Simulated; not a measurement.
SrTiO3 under load (space group P4/mmm), PBEsol with spin-orbit coupling, rigid bands. Condition of this run: biaxial stress xx = yy = 2 GPa (compression positive) (the target of the relaxation). Band gap 1.84 eV, N_c = 4.91e19 cm⁻³ and N_v = 1.68e20 cm⁻³ at 300 K, conductivity masses along z (a = (3.87, 0.00, 0.00) Å; b = (0.00, 3.87, 0.00) Å; c = (0.00, 0.00, 3.90) Å) of 0.571 mₑ (electrons) and 2.46 mₑ (holes). Take k_BT = 0.02585 eV.

Task: What thermal injection velocity √(2k_BT/πm) limits a ballistic channel along the direction named?

Result: 7.12e6 cm/s for electrons and 3.43e6 cm/s for holes, a ratio of √(m_h/m_e) = 2.08, for dilute carriers.

Task: What built-in voltage has an abrupt junction with N_A = 1e16 and N_D = 1e17 cm⁻³, all dopants ionised?

Result: V_bi = E_g/e − (k_BT/e) ln(N_c N_v/(N_A N_D)) = 1.84 − 0.02585 × 15.93 = 1.43 V, for the computed gap.

Task: Find the intrinsic carrier density and the intrinsic Fermi level.

Result: n_i = √(N_c N_v) exp(−E_g/2k_BT) = 9.08e19 × exp(−35.59) = 3.2e4 cm⁻³. The level lies (k_BT/2) ln(N_v/N_c) = 16 meV from mid-gap (positive towards the conduction band). Each 0.1 eV added to the gap lowers n_i by a factor of 6.9.

Rigid bands with the computed gap; masses take one relaxation time for all states.
